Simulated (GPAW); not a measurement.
# Input and output of a self-consistent single point for YBrO (P4/nmm, 6 atoms in the cell) (GPAW)

Method: PBEsol, GPAW PAW datasets PBEsol (made by gpaw-setup) (plane waves; GPAW 25.7.0).

Input:

```python
from ase import Atoms
from ase.units import GPa
from gpaw import GPAW

atoms = Atoms(['Y', 'Y', 'Br', 'Br', 'O', 'O'],
              cell=[[3.818209, 0.000000, 0.000000],
                    [0.000000, 3.818209, 0.000000],
                    [0.000000, 0.000000, 8.592185]],
              positions=[[0.000000, 1.909104, 1.118617],
                         [1.909104, 0.000000, 7.473568],
                         [0.000000, 1.909104, 5.832203],
                         [1.909104, 0.000000, 2.759982],
                         [0.000000, 0.000000, 0.000000],
                         [1.909104, 1.909104, 0.000000]],
              pbc=True)

calc = GPAW(mode={'name': 'pw', 'ecut': 900},
            xc='PBEsol',
            kpts=(7, 7, 3),
            occupations={'name': 'fermi-dirac', 'width': 0.05},
            nbands=-8,
            convergence={'density': 1e-05, 'bands': -6},
            symmetry={'symmorphic': False, 'tolerance': 0.0005},
            maxiter=120,
            txt='-')

atoms.calc = calc

energy = atoms.get_potential_energy()
print('Energy (eV):', round(energy, 6))
forces = atoms.get_forces()
print('Forces (eV/Ang):')
print(forces.round(5))
stress = atoms.get_stress()
print('Stress (GPa, Voigt):', (stress / GPa).round(4))
```

Log, with long lists cut:

```
Input parameters:
  convergence: {bands: -6,
                density: 1e-05}
  kpts: [7 7 3]
  maxiter: 120
  mode: {ecut: 900,
         name: pw}
  nbands: -8
  occupations: {name: fermi-dirac,
                width: 0.05}
  symmetry: {symmorphic: False,
             tolerance: 0.0005}
  xc: PBEsol

species:
  Y:
    name: Yttrium
    Z: 39.0
    valence: 11
    core: 28
    charge: 0.0
    file: Y.PBEsol.gz

    # Using partial waves for Y as LCAO basis

  Br:
    name: Bromine
    Z: 35.0
    valence: 7
    core: 28
    charge: 0.0
    file: Br.PBEsol.gz

    # Using partial waves for Br as LCAO basis

  O:
    name: Oxygen
    Z: 8.0
    valence: 6
    core: 2
    charge: 0.0
    file: O.PBEsol.gz

    # Using partial waves for O as LCAO basis

Reference energy: -329853.524445  # eV

Spin-paired calculation

Convergence criteria:
 Maximum [total energy] change in last 3 cyles: 0.0005 eV / valence electron
 Maximum integral of absolute [dens]ity change: 1e-05 electrons / valence electron
 Maximum integral of absolute [eigenst]ate change: 4e-08 eV^2 / valence electron
 Maximum number of scf [iter]ations: 120

Symmetries present (total): 16
Symmetries with fractional translations: 8
147 k-points: 7 x 7 x 3 Monkhorst-Pack grid
20 k-points in the irreducible part of the Brillouin zone
       k-points in crystal coordinates                weights
   0:     0.00000000    0.00000000    0.00000000          1/147
   1:     0.00000000    0.00000000    0.33333333          2/147
   2:     0.14285714    0.00000000    0.00000000          4/147
   [... 7 lines left out ...]
          ...
  19:     0.42857143    0.42857143    0.33333333          8/147

Wave functions: Plane wave expansion
  Cutoff energy: 900.000 eV
  Number of coefficients (min, max): 7661, 7714
  Pulay-stress correction: 0.000000 eV/Ang^3 (de/decut=0.000000)

Occupation numbers: Fermi-Dirac:
  width: 0.0500  # eV

Eigensolver

Densities:
  Coarse grid: 28*28*60 grid
  Fine grid: 56*56*120 grid
  Total Charge: 0.000000

Density mixing:
  Method: separate
  Backend: pulay
  Linear mixing parameter: 0.05
  old densities: 5
  Damping of long wavelength oscillations: 50

Hamiltonian:
  XC and Coulomb potentials evaluated on a 56*56*120 grid
  External potential:
    NoExternalPotential

XC parameters: PBEsol with 2 nearest neighbor stencil

Number of atoms: 6
Number of atomic orbitals: 42
Number of bands in calculation: 32
Number of valence electrons: 48
Bands to converge: 26

Density initialized from atomic densities
  32 bands from LCAO basis set

Atomic positions and initial magnetic moments

Positions:
   0 Y      0.000000    1.909104    1.118617    ( 0.0000,  0.0000,  0.0000)
   1 Y      1.909104    0.000000    7.473568    ( 0.0000,  0.0000,  0.0000)
   2 Br     0.000000    1.909104    5.832203    ( 0.0000,  0.0000,  0.0000)
   3 Br     1.909104    0.000000    2.759982    ( 0.0000,  0.0000,  0.0000)
   4 O      0.000000    0.000000    0.000000    ( 0.0000,  0.0000,  0.0000)
   5 O      1.909104    1.909104    0.000000    ( 0.0000,  0.0000,  0.0000)

Unit cell:
           periodic     x           y           z      points  spacing
  1. axis:    yes    3.818209    0.000000    0.000000    28     0.1364
  2. axis:    yes    0.000000    3.818209    0.000000    28     0.1364
  3. axis:    yes    0.000000    0.000000    8.592185    60     0.1432

  Lengths:   3.818209   3.818209   8.592185
  Angles:   90.000000  90.000000  90.000000

Effective grid spacing dv^(1/3) = 0.1386

     iter     time        total  log10-change:
                         energy   eigst   dens
iter:   1 --:--:--   -47.846092   +0.21
iter:   2 --:--:--   -46.291553   -0.88  -1.07
iter:   3 --:--:--   -42.787488   -0.11  -1.12
iter:   4 --:--:--   -42.968179   -1.71  -1.37
iter:   5 --:--:--   -43.049921   -1.53  -1.43
iter:   6 --:--:--   -43.035584   -0.50  -1.61
iter:   7 --:--:--   -42.794909   -1.77  -1.73
iter:   8 --:--:--   -42.767559   -2.63  -1.84
iter:   9 --:--:--   -42.741303   -2.44  -2.17
iter:  10 --:--:--   -42.731171   -1.96  -2.33
iter:  11 --:--:--   -42.728674c  -3.67  -2.80
iter:  12 --:--:--   -42.728560c  -4.37  -3.16
iter:  13 --:--:--   -42.728559c  -4.86  -3.23
iter:  14 --:--:--   -42.728521c  -4.37  -3.36
iter:  15 --:--:--   -42.728460c  -4.73  -3.37
iter:  16 --:--:--   -42.728453c  -5.23  -3.60
iter:  17 --:--:--   -42.728417c  -5.13  -3.69
iter:  18 --:--:--   -42.728417c  -6.47  -4.01
iter:  19 --:--:--   -42.728417c  -7.35  -4.02
iter:  20 --:--:--   -42.728419c  -6.10  -4.04
iter:  21 --:--:--   -42.728418c  -6.65  -4.16
iter:  22 --:--:--   -42.728418c  -7.47c -4.29
iter:  23 --:--:--   -42.728418c  -7.50c -4.34
iter:  24 --:--:--   -42.728418c  -7.69c -4.43
iter:  25 --:--:--   -42.728422c  -5.74  -4.44
iter:  26 --:--:--   -42.728418c  -6.57  -4.20
iter:  27 --:--:--   -42.728418c  -6.89  -4.80
iter:  28 --:--:--   -42.728418c  -7.65c -4.91
iter:  29 --:--:--   -42.728418c  -7.78c -4.87
iter:  30 --:--:--   -42.728418c  -7.51c -5.04c

Converged after 30 iterations.

Dipole moment: (-0.000010, -0.000010, -0.000000) |e|*Ang

Energy contributions relative to reference atoms: (reference = -329853.524445)

Kinetic:        +38.178285
Potential:      -41.206728
External:        +0.000000
XC:             -39.549014
Entropy (-ST):   +0.000000
Local:           -0.150961
SIC:             +0.000000
--------------------------
Free energy:    -42.728418
Extrapolated:   -42.728418

Showing only first 2 kpts
 Kpt  Band  Eigenvalues  Occupancy
  0    22      3.44166    2.00000
  0    23      3.52225    2.00000
  0    24      7.96906    0.00000
  0    25      8.03464    0.00000

  1    22      3.34526    2.00000
  1    23      3.34526    2.00000
  1    24      8.05700    0.00000
  1    25      8.27925    0.00000

Fermi level: 5.63324

Gap: 4.447 eV
Transition (v -> c):
  (s=0, k=0, n=23, [0.00, 0.00, 0.00]) -> (s=0, k=0, n=24, [0.00, 0.00, 0.00])
No difference between direct/indirect transitions
Energy (eV): -42.728418

Forces in eV/Ang:
  0 Y     0.00000    0.00000   -0.06429
  1 Y     0.00000    0.00000    0.06429
  2 Br    0.00000    0.00000    0.02627
  3 Br    0.00000    0.00000   -0.02627
  4 O     0.00000    0.00000    0.00000
  5 O     0.00000    0.00000    0.00000

Stress tensor:
     0.007834     0.000000    -0.000000
     0.000000     0.007834     0.000000
    -0.000000     0.000000     0.003736
Stress (GPa, Voigt): [ 1.2552  1.2552  0.5986  0.     -0.      0.    ]
```

The run converged in 30 iterations. GPAW prints stress with tension positive.

At such cutoffs GPAW's stress carries a finite-basis (Pulay) error, which enters relaxed cells too; its log prints stress with tension positive.

The starting cell comes from a database of computed structures (which also holds hypothetical and non-ambient phases and stackings), without a prior relaxation at this level. Its lattice was rescaled by a random factor within 2.5 % of one.

Cost on one core of a shared machine: roughly 90 s.
